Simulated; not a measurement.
Consider a periodic stack without vacuum, CoGe (1 1 1) on silicon (1 1 1) (film of cubic B20-type CoGe, a high-pressure phase and not the monoclinic one stable at ambient pressure, strained to the substrate, started from cuts of the bulks and a machine-learned relaxation): substrate slab Si30, film Co16Ge16, surface cells [[1, -2], [1, 1]] and [[0, -1], [1, 0]], film strained by +2.2 and +2.2 %, outermost planes Si/Si and Co/CoGe as cut, which need not be the usual terminations and can put a slab off its formula. Its start:

```yaml
crystal:
  lattice:
    - [6.69935, 0.00000, 0.01416]
    - [-3.34968, 5.80181, -0.02181]
    - [1.73890, -1.68797, 27.74004]
  atoms:
    - { symbol: Si, position: [0.06805, 0.38488, 0.03581] }
    - { symbol: Si, position: [0.82713, 0.56009, 0.02844] }
    - { symbol: Si, position: [0.25036, 0.79262, 0.03023] }
    - { symbol: Si, position: [0.01836, 0.27118, 0.11392] }
    - { symbol: Si, position: [0.68961, 0.59566, 0.10787] }
    - { symbol: Si, position: [0.34187, 0.92809, 0.11077] }
    - { symbol: Si, position: [0.00987, 0.61121, 0.14310] }
    - { symbol: Si, position: [0.67660, 0.93660, 0.13614] }
    - { symbol: Si, position: [0.35016, 0.27532, 0.13785] }
    - { symbol: Si, position: [0.99644, 0.63762, 0.22696] }
    - { symbol: Si, position: [0.66314, 0.96751, 0.22301] }
    - { symbol: Si, position: [0.33196, 0.30245, 0.22381] }
    - { symbol: Si, position: [0.99246, 0.98059, 0.25273] }
    - { symbol: Si, position: [0.65930, 0.30896, 0.25279] }
    - { symbol: Si, position: [0.32874, 0.64375, 0.25263] }
    - { symbol: Si, position: [0.98070, 0.00701, 0.33799] }
    - { symbol: Si, position: [0.65188, 0.33998, 0.33801] }
    - { symbol: Si, position: [0.31694, 0.67059, 0.33794] }
    - { symbol: Si, position: [0.98063, 0.34853, 0.36776] }
    - { symbol: Si, position: [0.64610, 0.68039, 0.36686] }
    - { symbol: Si, position: [0.31272, 0.01396, 0.36403] }
    - { symbol: Si, position: [0.97708, 0.37316, 0.45505] }
    - { symbol: Si, position: [0.63913, 0.70337, 0.45293] }
    - { symbol: Si, position: [0.30862, 0.03990, 0.44803] }
    - { symbol: Si, position: [0.97585, 0.72003, 0.47886] }
    - { symbol: Si, position: [0.63250, 0.04538, 0.47942] }
    - { symbol: Si, position: [0.30948, 0.37369, 0.48270] }
    - { symbol: Si, position: [0.07901, 0.84346, 0.55935] }
    - { symbol: Si, position: [0.49526, 0.00151, 0.55855] }
    - { symbol: Si, position: [0.31816, 0.27589, 0.56354] }
    - { symbol: Co, position: [0.82896, 0.43779, 0.67757] }
    - { symbol: Co, position: [0.15555, 0.33281, 0.62958] }
    - { symbol: Co, position: [0.93108, 0.84711, 0.63066] }
    - { symbol: Co, position: [0.42504, 0.13803, 0.62995] }
    - { symbol: Ge, position: [0.15344, 0.10912, 0.69093] }
    - { symbol: Ge, position: [0.56792, 0.54753, 0.64800] }
    - { symbol: Ge, position: [0.75027, 0.08470, 0.63254] }
    - { symbol: Ge, position: [0.20301, 0.70417, 0.64638] }
    - { symbol: Co, position: [0.15442, 0.12804, 0.77437] }
    - { symbol: Co, position: [0.47726, 0.01789, 0.71349] }
    - { symbol: Co, position: [0.25555, 0.53379, 0.71572] }
    - { symbol: Co, position: [0.74740, 0.79070, 0.71932] }
    - { symbol: Ge, position: [0.48215, 0.79841, 0.77831] }
    - { symbol: Ge, position: [0.86751, 0.22540, 0.74215] }
    - { symbol: Ge, position: [0.04732, 0.72795, 0.74521] }
    - { symbol: Ge, position: [0.54934, 0.40049, 0.74536] }
    - { symbol: Co, position: [0.46652, 0.82110, 0.86700] }
    - { symbol: Co, position: [0.79360, 0.72102, 0.81087] }
    - { symbol: Co, position: [0.56436, 0.19760, 0.80988] }
    - { symbol: Co, position: [0.07629, 0.48748, 0.80909] }
    - { symbol: Ge, position: [0.80333, 0.48779, 0.86723] }
    - { symbol: Ge, position: [0.19235, 0.92358, 0.84118] }
    - { symbol: Ge, position: [0.36593, 0.42559, 0.84033] }
    - { symbol: Ge, position: [0.86263, 0.09482, 0.83995] }
    - { symbol: Co, position: [0.77666, 0.51082, 0.95064] }
    - { symbol: Co, position: [0.10623, 0.41056, 0.90367] }
    - { symbol: Co, position: [0.88127, 0.90493, 0.90641] }
    - { symbol: Co, position: [0.38762, 0.18523, 0.90683] }
    - { symbol: Ge, position: [0.11550, 0.18274, 0.96530] }
    - { symbol: Ge, position: [0.50744, 0.61291, 0.93517] }
    - { symbol: Ge, position: [0.68649, 0.12771, 0.93493] }
    - { symbol: Ge, position: [0.17123, 0.78597, 0.93848] }
```

The start was prepared with a machine-learned potential, and the result is one local minimum, with the in-plane cell held and forces under 0.04 eV/Å; the film can end far from its bulk form.

These are PBE (plane waves to 420 eV, PAW) values and carry that method's errors. Scalar-relativistic, without spin–orbit coupling; the runs are not spin-polarised; PBE gaps are too small against experiment. Its k-point mesh 5×5×1, Fermi–Dirac width 0.05 eV.

Task: Predict the relaxed interface.

Result: 
| Property | Value |
|---|---|
| interface area (held at that of the start) | 38.9 Å² |
| period | 27.34 Å |
| gaps between the outermost planes at the two interfaces | 0.97 and 1.70 Å |
| Co–Si contacts across the interfaces within 1.22 times the sum of covalent radii | 9, mean 2.35 Å |
| Ge–Si contacts across the interfaces within 1.22 times the sum of covalent radii | 7, mean 2.64 Å |
